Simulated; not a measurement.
```yaml
crystal:
  lattice:
    - [3.86904, 0.00000, 0.00000]
    - [0.00000, 5.46735, 0.00000]
    - [0.00000, 0.00000, 27.36043]
  atoms:
    - { symbol: Al, position: [0.00000, 0.99911, 0.00003] }
    - { symbol: P, position: [0.50000, 0.24993, 0.00004] }
    - { symbol: Al, position: [0.50000, 0.49911, 0.07139] }
    - { symbol: P, position: [0.00000, 0.74993, 0.07139] }
    - { symbol: Ga, position: [0.00000, 0.99917, 0.14302] }
    - { symbol: P, position: [0.50000, 0.25102, 0.14281] }
    - { symbol: Ga, position: [0.50000, 0.49920, 0.21433] }
    - { symbol: P, position: [0.00000, 0.75068, 0.21437] }
    - { symbol: Ga, position: [0.00000, 0.99940, 0.28575] }
    - { symbol: P, position: [0.50000, 0.25082, 0.28575] }
    - { symbol: Ga, position: [0.50000, 0.49942, 0.35717] }
    - { symbol: P, position: [0.00000, 0.75081, 0.35717] }
    - { symbol: Ga, position: [0.00000, 0.99940, 0.42858] }
    - { symbol: P, position: [0.50000, 0.25082, 0.42859] }
    - { symbol: Ga, position: [0.50000, 0.49940, 0.50001] }
    - { symbol: P, position: [0.00000, 0.75081, 0.50000] }
    - { symbol: Ga, position: [0.00000, 0.99940, 0.57142] }
    - { symbol: P, position: [0.50000, 0.25081, 0.57143] }
    - { symbol: Ga, position: [0.50000, 0.49940, 0.64284] }
    - { symbol: P, position: [0.00000, 0.75082, 0.64284] }
    - { symbol: Ga, position: [0.00000, 0.99942, 0.71426] }
    - { symbol: P, position: [0.50000, 0.25081, 0.71426] }
    - { symbol: Ga, position: [0.50000, 0.49940, 0.78568] }
    - { symbol: P, position: [0.00000, 0.75082, 0.78568] }
    - { symbol: Ga, position: [0.00000, 0.99920, 0.85710] }
    - { symbol: P, position: [0.50000, 0.25068, 0.85705] }
    - { symbol: Ga, position: [0.50000, 0.49917, 0.92841] }
    - { symbol: P, position: [0.00000, 0.75102, 0.92862] }
```

All values below come from PBE (plane waves to 420 eV, PAW). No spin–orbit coupling; PBE gaps are too small against experiment. Its k-point mesh 6×5×1, Fermi–Dirac width 0.01 eV.

Task: This cell holds two materials in layers. Name them, and give its gap.

Result: A (110) superlattice of 2 layers of AlP and 12 of GaP (both in the zinc blende type), in-plane lattice that of Si (the cell used is slightly off cubic, which alone makes the two in-plane strains differ); the cell holds Al2P14Ga12.
```
Property                                                                                         Result
----------------------------------------------------------------------  -------------------------------
strain of bulk AlP held on this lattice, in plane and along the normal  -0.66 and -0.74 %, then +0.45 %
strain of bulk GaP held on this lattice, in plane and along the normal  -0.63 and -0.70 %, then +0.36 %
PBE gap of the superlattice over the mesh and listed points off it                              1.52 eV
```
